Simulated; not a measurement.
Functionals compared on CH3 on the 1x1 (110) surface of bcc V, one in a 2x2 cell, started at the site 'bridge V-V (span 3.0 Å)', in the program (plane waves, PAW). The structure was relaxed with PBE; the other rows are single points on it, each with its references at the same level. Cutoff 420 eV.

Slab: 20 atoms, 6.1 Å thick at the start under the adsorbate (thin: gaps and levels are the slab's own); k 6x6x1, smearing 0.1 eV, dipole-corrected; 8 atoms held, the rest relaxed; no symmetry held; no spin, no spin-orbit, no U, no dispersion correction. At the end it is bonded to 3 V. In PBE it is, or lies within 0.03 eV of, the lowest of the starts that converged. These notes are the PBE run's. Adsorption energies are against CH4(g) − ½ H2(g). A negative adsorption energy means that the adsorbate is more stable on the surface than in its reference.

```json
[
 {"functional": "PBE", "adsorption energy (eV)": "-0.21", "work function of the top face (eV)": "3.63", "change of the work function (eV)": "-1.10", "rough cost of the single point": "–"},
 {"functional": "RPBE", "adsorption energy (eV)": "0.04", "work function of the top face (eV)": "3.53", "change of the work function (eV)": "-1.09", "rough cost of the single point": "roughly 4 core-minutes"}
]
```

The program is a quantum-chemistry and plane-wave code.
